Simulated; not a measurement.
Take KNbO3 in the cubic perovskite structure (space group Pm-3m, No. 221; a = 3.986 Å) as the base. Axes: x, y, z lie along the cube axes.

The values are results of PBEsol (plane waves to 420 eV, PAW, no SOC), not measurements.

Strains are applied to the cell and any free atomic positions relax; under stress the whole cell relaxes.

One change was made to it. Results:

The energy goes up by 22 meV/atom; the shortest interatomic distance shrinks by 0.013 Å, from 1.993 Å to 1.980 Å.

### Question
Name the change that was made.
A) strain tensor (xx, yy, zz, yz, xz, xy) = (+1.05, +0.67, +1.01, +0.12, +0.28, −0.67) %
B) isotropic strain +1.92 %
C) uniaxial stress, 2 GPa tension along x
D) tensor shear ε_xy = +0.79 %
E) strain tensor (xx, yy, zz, yz, xz, xy) = (−0.68, +2.83, +1.93, −1.02, +0.26, +0.88) %

### Answer
E, strain tensor (xx, yy, zz, yz, xz, xy) = (−0.68, +2.83, +1.93, −1.02, +0.26, +0.88) %. For comparison, the shortest interatomic distance in the other runs: tensor shear ε_xy = +0.79 % gives 1.993 Å; isotropic strain +1.92 % gives 2.032 Å; strain tensor (xx, yy, zz, yz, xz, xy) = (+1.05, +0.67, +1.01, +0.12, +0.28, −0.67) % gives 2.007 Å; uniaxial stress, 2 GPa tension along x gives 1.992 Å.

Beyond what the load breaks, stability against distortions was not tested. Many cubic perovskites are stable only at high temperature; tilts and polar distortions were not tested. This is not the structure that KNbO3 has at room temperature and ambient pressure.

The program is a first-principles code.
